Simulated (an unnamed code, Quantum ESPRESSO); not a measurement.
# One structure in several programs: LuHO2 (Pmn2_1, 8 atoms in the cell)

Self-consistent single point.

```
LuHO2
1.0
    3.35851     0.00000     0.00000
    0.00000     4.72909     0.00000
    0.00000     0.00000     5.30650
Lu H O
2 2 4
Direct
  0.00000   0.72145   0.98413
  0.50000   0.27855   0.48413
  0.50000   0.18768   0.96171
  0.00000   0.81232   0.46171
  0.50000   0.01517   0.85082
  0.00000   0.98483   0.35082
  0.00000   0.51551   0.62612
  0.50000   0.48449   0.12612
```

Shared settings, as the unnamed code writes them: kpoints.mp_grid.grid = 7 5 4; magnetization.spin_orbit = true; scf.occupations.method = fermi_dirac; scf.occupations.width = 0.01 eV. Potentials and cutoffs stand in the table.

```tsv
code	model	pressure (GPa)	largest force (eV/Å)	gap on the mesh (eV)	cutoff
Quantum ESPRESSO	LDA (PZ), spin-orbit coupling, PSlibrary fully relativistic ultrasoft (LDA) pseudopotentials	-8.57	0.857	4.844	55 Ry
unnamed code	LDA (PW92) with spin-orbit coupling, PAW files made with PBE	-2.64	0.575	4.172	default
```

Size of the force on each atom (eV/Å): Sizes of forces hide their directions.

| code | Lu1 | Lu2 | H3 | H4 | O5 | O6 | O7 | O8 |
|---|---|---|---|---|---|---|---|---|
| Quantum ESPRESSO | 0.114 | 0.114 | 0.734 | 0.734 | 0.857 | 0.857 | 0.143 | 0.143 |
| unnamed code | 0.019 | 0.019 | 0.575 | 0.575 | 0.489 | 0.489 | 0.122 | 0.122 |

Gaps are read on the mesh.

The spread over the programs that give each value: pressure within 5.93 GPa; largest force within 0.282 eV/Å; gap on the mesh within 0.672 eV.

The unnamed code's pressure is given at a fixed set of plane waves, as the other plane-wave codes print theirs; with its correction for the finite basis it is -1.79 GPa (the shift of 0.85 GPa shows how far the cutoff is from converged). The same LDA comes in different parametrisations, which differ slightly. The larger difference in setup is lutetium's 4f shell: the Quantum ESPRESSO pseudopotential freezes it in the core (48 electrons in the cell), while the unnamed code treats it as valence (76 electrons). With the PBE-made PAW files as well, the spread is not one between programs alone.

The starting cell comes from a database of computed structures (which also holds hypothetical and non-ambient phases and stackings), without a prior relaxation at this level.

Keys are those of the unnamed code.
